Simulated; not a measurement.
A structure of polar orthorhombic HfO2 with Al and F, 48 sites off equilibrium:

```yaml
crystal:
  lattice:
    - [10.58774, 0.00000, 0.00000]
    - [0.00000, 10.13816, 0.00000]
    - [0.00000, 0.00000, 5.10122]
  atoms:
    - { symbol: Al, position: [0.29383, 0.36130, 0.30737] }
    - { symbol: Hf, position: [0.26634, 0.87182, 0.26402] }
    - { symbol: Hf, position: [0.76519, 0.36692, 0.26359] }
    - { symbol: Hf, position: [0.76524, 0.87056, 0.26712] }
    - { symbol: Hf, position: [0.47905, 0.37219, 0.78588] }
    - { symbol: Hf, position: [0.48243, 0.86887, 0.76597] }
    - { symbol: Hf, position: [0.98043, 0.37059, 0.75535] }
    - { symbol: Hf, position: [0.98669, 0.87357, 0.76756] }
    - { symbol: Hf, position: [0.23482, 0.14139, 0.75245] }
    - { symbol: Hf, position: [0.23679, 0.63501, 0.74817] }
    - { symbol: Hf, position: [0.73223, 0.13291, 0.76385] }
    - { symbol: Hf, position: [0.73098, 0.63485, 0.76850] }
    - { symbol: Hf, position: [0.02211, 0.13638, 0.25074] }
    - { symbol: Hf, position: [0.00802, 0.63474, 0.27562] }
    - { symbol: Hf, position: [0.51463, 0.13390, 0.26780] }
    - { symbol: Hf, position: [0.51487, 0.63175, 0.27043] }
    - { symbol: O, position: [0.42742, 0.46678, 0.13758] }
    - { symbol: O, position: [0.43145, 0.96977, 0.11024] }
    - { symbol: O, position: [0.93494, 0.47106, 0.10755] }
    - { symbol: O, position: [0.93120, 0.97029, 0.10907] }
    - { symbol: O, position: [0.31742, 0.46800, 0.61424] }
    - { symbol: O, position: [0.32058, 0.97049, 0.60479] }
    - { symbol: O, position: [0.81808, 0.47513, 0.60310] }
    - { symbol: O, position: [0.82063, 0.97018, 0.61480] }
    - { symbol: O, position: [0.07292, 0.02954, 0.59328] }
    - { symbol: O, position: [0.07061, 0.53361, 0.61432] }
    - { symbol: O, position: [0.56938, 0.02968, 0.61092] }
    - { symbol: O, position: [0.56596, 0.53332, 0.62212] }
    - { symbol: O, position: [0.17811, 0.02197, 0.08886] }
    - { symbol: F, position: [0.19109, 0.50757, 0.12837] }
    - { symbol: O, position: [0.67997, 0.03190, 0.11278] }
    - { symbol: O, position: [0.67831, 0.52944, 0.11199] }
    - { symbol: O, position: [0.15632, 0.26618, 0.45497] }
    - { symbol: O, position: [0.13891, 0.76638, 0.50426] }
    - { symbol: O, position: [0.64158, 0.26561, 0.50958] }
    - { symbol: O, position: [0.63712, 0.76685, 0.51254] }
    - { symbol: O, position: [0.09601, 0.24839, 0.95078] }
    - { symbol: O, position: [0.10889, 0.74785, 0.00591] }
    - { symbol: O, position: [0.60666, 0.26426, 0.01151] }
    - { symbol: O, position: [0.60876, 0.76600, 0.01358] }
    - { symbol: O, position: [0.35124, 0.24113, 0.02994] }
    - { symbol: O, position: [0.35828, 0.73180, 0.01523] }
    - { symbol: O, position: [0.85418, 0.24000, 0.00097] }
    - { symbol: O, position: [0.85815, 0.73498, 0.01953] }
    - { symbol: O, position: [0.39456, 0.23795, 0.52435] }
    - { symbol: O, position: [0.38562, 0.73203, 0.51632] }
    - { symbol: O, position: [0.89371, 0.23777, 0.49831] }
    - { symbol: O, position: [0.88832, 0.73734, 0.51779] }
```

Calculation: PBE (plane waves to 420 eV, PAW). Scalar-relativistic, without spin–orbit coupling. Its k-point mesh 2×2×4, Fermi–Dirac width 0.01 eV.

Task: What forces act on the atoms (eV/Å, in the order given), and what is the pressure?

Result: 
| atom | Fx | Fy | Fz |
|---|---|---|---|
| Al1 | 0.080 | 0.167 | -0.015 |
| Hf2 | -0.129 | -0.141 | -0.151 |
| Hf3 | -0.082 | 0.018 | -0.073 |
| Hf4 | -0.048 | -0.044 | -0.126 |
| Hf5 | 0.009 | 0.127 | -0.038 |
| Hf6 | 0.047 | -0.117 | -0.085 |
| Hf7 | 0.105 | 0.203 | -0.104 |
| Hf8 | 0.123 | -0.155 | 0.029 |
| Hf9 | 0.087 | -0.056 | -0.067 |
| Hf10 | -0.018 | -0.042 | 0.109 |
| Hf11 | 0.087 | 0.004 | -0.094 |
| Hf12 | 0.113 | 0.002 | -0.020 |
| Hf13 | -0.070 | 0.042 | -0.019 |
| Hf14 | -0.066 | -0.017 | -0.045 |
| Hf15 | -0.063 | 0.009 | -0.072 |
| Hf16 | -0.052 | -0.005 | -0.172 |
| O17 | -0.084 | -0.151 | -0.023 |
| O18 | -0.025 | 0.013 | 0.002 |
| O19 | -0.033 | -0.110 | 0.015 |
| O20 | -0.086 | 0.002 | 0.029 |
| O21 | -0.067 | -0.080 | -0.050 |
| O22 | 0.072 | 0.084 | 0.059 |
| O23 | -0.063 | -0.032 | -0.005 |
| O24 | -0.010 | 0.012 | -0.003 |
| O25 | 0.026 | 0.089 | -0.029 |
| O26 | 0.049 | -0.036 | 0.022 |
| O27 | 0.013 | 0.049 | 0.032 |
| O28 | 0.054 | -0.008 | 0.106 |
| O29 | 0.014 | 0.086 | -0.114 |
| F30 | -0.073 | -0.079 | -0.035 |
| O31 | 0.004 | 0.045 | 0.004 |
| O32 | -0.014 | 0.059 | 0.009 |
| O33 | 0.003 | 0.126 | -0.160 |
| O34 | -0.002 | 0.041 | 0.049 |
| O35 | 0.020 | 0.027 | 0.073 |
| O36 | -0.018 | 0.093 | 0.050 |
| O37 | 0.067 | 0.009 | 0.202 |
| O38 | -0.011 | 0.097 | 0.043 |
| O39 | 0.085 | 0.008 | 0.082 |
| O40 | 0.050 | 0.084 | 0.083 |
| O41 | -0.047 | -0.063 | 0.136 |
| O42 | 0.050 | -0.004 | 0.056 |
| O43 | 0.039 | -0.094 | 0.092 |
| O44 | 0.005 | -0.031 | 0.016 |
| O45 | -0.099 | -0.056 | 0.031 |
| O46 | 0.036 | -0.016 | 0.050 |
| O47 | -0.073 | -0.156 | 0.047 |
| O48 | -0.006 | -0.001 | 0.075 |

Pressure: 0.78 GPa.
